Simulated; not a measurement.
KNbO3 (R3m, No. 160, 5 atoms in the cell; start mp-7375; a measured phase of this formula has another space group) was calculated with r²SCAN0 (plane waves, PAW).

Numerical settings: plane-wave cutoff 520 eV, 6×6×6 k mesh, Fermi–Dirac smearing 0.01 eV, no spin polarisation, scalar-relativistic PAW data made under PBE.

Cell (relaxed with PBEsol):

```cif
data_KNbO3
_chemical_formula_sum 'K1 Nb1 O3'
_space_group_name_H-M_alt 'P 1'
_space_group_IT_number 1
_cell_length_a 4.00504
_cell_length_b 4.00504
_cell_length_c 4.00504
_cell_angle_alpha 89.889
_cell_angle_beta 89.889
_cell_angle_gamma 89.889
loop_
_space_group_symop_operation_xyz
  'x, y, z'
loop_
_atom_site_label
_atom_site_type_symbol
_atom_site_fract_x
_atom_site_fract_y
_atom_site_fract_z
_atom_site_occupancy
K1 K 0.98582 0.98582 0.98582 1
Nb1 Nb 0.49649 0.49649 0.49649 1
O1 O 0.96937 0.47089 0.47089 1
O2 O 0.47089 0.96937 0.47089 1
O3 O 0.47089 0.47089 0.96937 1
```

### Question
Estimate the band gap and smallest direct gap on the k points sampled that the calculation returns.

### Answer

- band gap = 4.60 eV (on the SCF k mesh)
- smallest direct gap on the k points sampled = 5.57 eV

Note: cell and atoms aren't relaxed at this level (largest force component 0.39 eV/Å, pressure -3.1 GPa).

Spin–orbit coupling is not included.

The computed numbers hold no vibrational or temperature effects.

It cost around 5 core-minutes (rough) of CPU time.

A start named mp-… is a Materials Project structure, which need not be a measured phase.
